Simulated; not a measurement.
O on the 1x1 (110) surface of IrAl (cut with top plane Al + Ir), one in a 1x1 cell, energies for each (12.9 Å²). Energies are against ½ O2(g), without zero-point or thermal terms; each row is named by its start.

Host crystal: IrAl, a metal or without a clear band gap (PBE).

Computed with PBE (plane waves to 420 eV, PAW).

Slab: 9 atoms, 6.6 Å thick at the start under the adsorbate (thin: gaps and levels are the slab's own); k 10x8x1, smearing 0.1 eV, dipole-corrected; 4 atoms held, the rest relaxed; each run with such symmetry as its start has; spin where the adsorbate may keep a moment, no spin-orbit, no U, no dispersion correction.

A negative adsorption energy means that the adsorbate is more stable on the surface than in its reference. Heights count from the host atoms within 0.3 Å of the top one.

```
starting site    E_ads (eV)  height (Å)  nearest host atom (Å)  bonded to  Δ work function (eV)  lateral drift (Å)  moment (μB)
---------------  ----------  ----------  ---------------------  ---------  --------------------  -----------------  -----------
top Al                  ___        1.67                Al 1.68         Al                  3.45                0.0          0.0
top Ir                -0.23         ___                Ir 1.83         Ir                   ___                0.0          1.1
hollow Al-Ir-Ir         ___        1.14                Al 1.79  Al + 2 Ir                  0.63                0.0            –
hollow Al-Al-Ir       -2.77        0.87                Al 1.82  2 Al + Ir                  0.83                0.1            –
```

### Question
Complete the blanks.

### Answer

- top Al, E_ads (eV): -0.09
- top Ir, height (Å): 1.90
- top Ir, Δ work function (eV): 1.93
- hollow Al-Ir-Ir, E_ads (eV): -1.65
